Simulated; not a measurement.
# IrO2 with two functionals, strain tensor (xx, yy, zz, yz, xz, xy) = (−0.25, +0.69, +0.63, −0.38, −1.22, +0.92) %

The reference is IrO$_{2}$ in the rutile structure (space group P4_2/mnm, No. 136; a = 4.529 Å, c = 3.180 Å). Axes: x, y, z lie along a, b, c of the conventional cell.

(Cell as relaxed with PBE.)

Levels (PAW, earlier PAW set): PBE (420 eV, scalar-relativistic without spin-orbit coupling); r2SCAN (500 eV, spin-orbit coupling left out).

Each level relaxes its own structure.

```tsv
base	PBE	r2SCAN
volume per atom	10.87 Å³	10.61 Å³
lattice parameter a	4.529 Å	4.488 Å
band gap	zero	zero
```

Perturbation: the symmetric strain tensor [-0.0025 0.0092 -0.0122; 0.0092 0.0069 -0.0037; -0.0122 -0.0037 0.0063]; the atoms relax in the strained cell.

| quantity | PBE | r2SCAN |
|---|---|---|
| energy relative to the base (free energy F) | +6.1 meV/atom | ___ |
| shortest interatomic distance | 1.966 Å | ___ |
| largest internal atomic displacement | 0.017 Å | ___ |

Task: What does r2SCAN give?

Result: 
- energy relative to the base (free energy F), r2SCAN: +6.4 meV/atom
- shortest interatomic distance, r2SCAN: 1.949 Å
- largest internal atomic displacement, r2SCAN: 0.018 Å

PBE's energy relative to the base lies 0.4 meV/atom below r2SCAN's; PBE's shortest interatomic distance lies 0.017 Å above r2SCAN's (0.9 %). Neither level is exact; r2SCAN is the comparison here, not a measurement.

Without a gap, meshes like the base's 10×10×15 leave anisotropic stresses uncertain by several tenths of a GPa, and small strain energies with them. No phonon test of stability was made. No Hubbard U is applied, and correlation can decide whether such a compound is a metal. The final runs are not spin-polarised.
